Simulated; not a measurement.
Band offset of MgTe/CdSe (110) on MgTe by the potential line-up, from a (110) superlattice of 7 layers of MgTe and 7 of CdSe (both in the zinc blende type), in-plane lattice that of MgTe; the cell holds Mg7Te7Cd7Se7 (MgTe and CdSe held in this type, which need not be the stable form). Offsets are the edge of CdSe less that of MgTe.

Levels used, each named beside its values: PBE (plane waves to 420 eV, PAW); HSE06 (plane waves to 420 eV, PAW). Geometries and values that name no level are of the first. Scalar-relativistic, without spin–orbit coupling; with elements this heavy it can move edges by tenths of an eV. Its k-point mesh 5×4×1, Fermi–Dirac width 0.01 eV. HSE06 ran on meshes of its own (4×3×4, 4×3×5); its edges and gaps are taken over the mesh and over extra points off it, mostly where PBE has its edges.

| quantity (eV) | MgTe | CdSe |
|---|---|---|
| valence edge over the bulk's mean potential (HSE06) | -0.962 | -0.362 |
| conduction edge over the same (HSE06) | 2.208 | 0.605 |

In the superlattice the mean electrostatic potential energy in CdSe lies -0.375 eV against that in MgTe (PBE).

Question: Work out the offsets and the type of alignment.

Answer: Valence: -0.362 − (-0.962) + (-0.375) = +0.22 eV. Conduction: 0.605 − (2.208) + (-0.375) = -1.98 eV. The junction is type I (straddling).
